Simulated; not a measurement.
Starting structure for CO on the 1x1 (0001) surface of corundum (cut with top plane Al), one in a 1x1 cell, started at the site 'bridge O-O (span 2.6 Å)'.

Host crystal: corundum, with a band gap (PBE, scalar-relativistic without spin-orbit coupling).

```xyz
22
Lattice="4.8088 0.0000 0.0000 -2.4044 4.1645 0.0000 0.0000 0.0000 27.5000" Properties=species:S:1:pos:R:3 pbc="T T T"
Al     2.4044     1.3882    10.3794
O      1.5165     2.8397    10.4714
O     -0.8131     4.0580    10.4714
O     -0.7034     1.4313    10.4714
Al     0.0000     0.0000    11.3378
Al     0.0000     2.7763    11.6260
O      0.7586     1.2920    12.6382
O     -1.6648     2.8615    12.6382
O      3.3105     0.0110    12.6382
Al     2.4044     1.3882    13.5459
Al     0.0000     0.0000    13.9541
O      3.9026     1.3772    14.8618
O      1.6648     2.6911    14.8618
O      1.6458     0.0962    14.8618
Al     0.0000     2.7763    15.8740
Al     2.4044     1.3882    16.1622
O      0.7034     4.1214    17.0286
O      0.8131     1.4946    17.0286
O     -1.5165     2.7130    17.0286
Al     0.0000     0.0000    17.1206
C     -0.4066     3.4172    18.3406
O     -0.4066     3.4172    19.4907
```

Method: PBE (plane waves to 420 eV, PAW).

Model: 22-atom slab, 6.7 Å thick at the start under the adsorbate (thin: gaps and levels are the slab's own), 6x6x1 mesh, Fermi-Dirac 0.01 eV, dipole correction, 9 atoms held, the rest relaxed; no symmetry held; no spin, no spin-orbit, no U, no dispersion correction. Held atoms (counted from 1): 1, 2, 3, 4, 5, 6, 7, 8, 9.

### Question
Which atoms move most when this structure relaxes, how far, and what energy is gained?

### Answer
the energy falls by 4.49 eV. At the end it is bonded to Al. In PBE it is, or lies within 0.03 eV of, the lowest of the starts that converged. Moves over a fifth of the largest (Å, atoms counted from 1):

```tsv
atom	Δx	Δy	Δz
C21	-1.68	0.35	1.05
O22	-1.35	-0.06	0.91
```

Path of the relaxation:

| step | E − E_final (eV) | largest force component (eV/Å) |
|---|---|---|
| 1 | 4.486 | 6.683 |
| 4 | 0.980 | 5.427 |
| 7 | 0.188 | 0.788 |
| 10 | 0.032 | 0.153 |
| 14 | 0.002 | 0.172 |
| 17 | 0.001 | 0.172 |
| 20 | 0.000 | 0.014 |
| 23 | 0.000 | 0.029 |
